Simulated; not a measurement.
Start of a relaxation of (Si)11/(AlP)7 zinc blende (110) superlattice on Si:

```xyz
36
Lattice="3.8690 0.0000 0.0000 0.0000 5.4673 0.0000 0.0000 0.0000 34.9897" Properties=species:S:1:pos:R:3 pbc="T T T"
Si     0.0000     0.0000     0.0000
Si     1.9345     1.3668     0.0000
Si     1.9345     2.7337     1.9345
Si     0.0000     4.1005     1.9345
Si     0.0000     0.0000     3.8690
Si     1.9345     1.3668     3.8690
Si     1.9345     2.7337     5.8036
Si     0.0000     4.1005     5.8036
Si     0.0000     0.0000     7.7381
Si     1.9345     1.3668     7.7381
Si     1.9345     2.7337     9.6726
Si     0.0000     4.1005     9.6726
Si     0.0000     0.0000    11.6071
Si     1.9345     1.3668    11.6071
Si     1.9345     2.7337    13.5417
Si     0.0000     4.1005    13.5417
Si     0.0000     0.0000    15.4762
Si     1.9345     1.3668    15.4762
Si     1.9345     2.7337    17.4107
Si     0.0000     4.1005    17.4107
Si     0.0000     0.0000    19.3452
Si     1.9345     1.3668    19.3452
Al     1.9345     2.7337    21.2918
P      0.0000     4.1005    21.2918
Al     0.0000     0.0000    23.2503
P      1.9345     1.3668    23.2503
Al     1.9345     2.7337    25.2089
P      0.0000     4.1005    25.2089
Al     0.0000     0.0000    27.1675
P      1.9345     1.3668    27.1675
Al     1.9345     2.7337    29.1260
P      0.0000     4.1005    29.1260
Al     0.0000     0.0000    31.0846
P      1.9345     1.3668    31.0846
Al     1.9345     2.7337    33.0432
P      0.0000     4.1005    33.0432
```

Method: PBE (plane waves to 420 eV, PAW). Spin–orbit coupling is left out. Its k-point mesh 6×5×1, Fermi–Dirac width 0.01 eV.

Held fixed: cell quantities a, b, angles; free forces relaxed under 0.02 eV/Å.

Task: What does it relax into, and how much energy is released?

Result: The energy falls by 0.172 eV, and the end has space group Pmm2, which the start had and the run cannot lower.

```xyz
36
Lattice="3.8690 0.0000 0.0000 0.0000 5.4673 0.0000 0.0000 0.0000 34.9944" Properties=species:S:1:pos:R:3 pbc="T T T"
Si     0.0000    -0.0403     0.0203
Si     1.9345     1.3151     0.0082
Si     1.9345     2.6338     1.9577
Si     0.0000     3.9976     1.9195
Si     0.0000    -0.0923     3.8580
Si     1.9345     1.2737     3.8862
Si     1.9345     2.6392     5.8139
Si     0.0000     4.0054     5.7984
Si     0.0000    -0.0934     7.7362
Si     1.9345     1.2728     7.7439
Si     1.9345     2.6395     9.6739
Si     0.0000     4.0058     9.6739
Si     0.0000    -0.0934    11.6116
Si     1.9345     1.2728    11.6039
Si     1.9345     2.6392    13.5339
Si     0.0000     4.0054    13.5494
Si     0.0000    -0.0923    15.4898
Si     1.9345     1.2737    15.4616
Si     1.9345     2.6338    17.3902
Si     0.0000     3.9976    17.4283
Si     0.0000    -0.0403    19.3275
Si     1.9345     1.3151    19.3396
Al     1.9345     2.8167    21.2805
P      0.0000     4.2225    21.2921
Al     0.0000     0.1505    23.2469
P      1.9345     1.5212    23.2762
Al     1.9345     2.8772    25.2228
P      0.0000     4.2525    25.2061
Al     0.0000     0.1424    27.1711
P      1.9345     1.5172    27.1711
Al     1.9345     2.8772    29.1194
P      0.0000     4.2525    29.1361
Al     0.0000     0.1505    31.0953
P      1.9345     1.5212    31.0660
Al     1.9345     2.8167    33.0618
P      0.0000     4.2225    33.0502
```
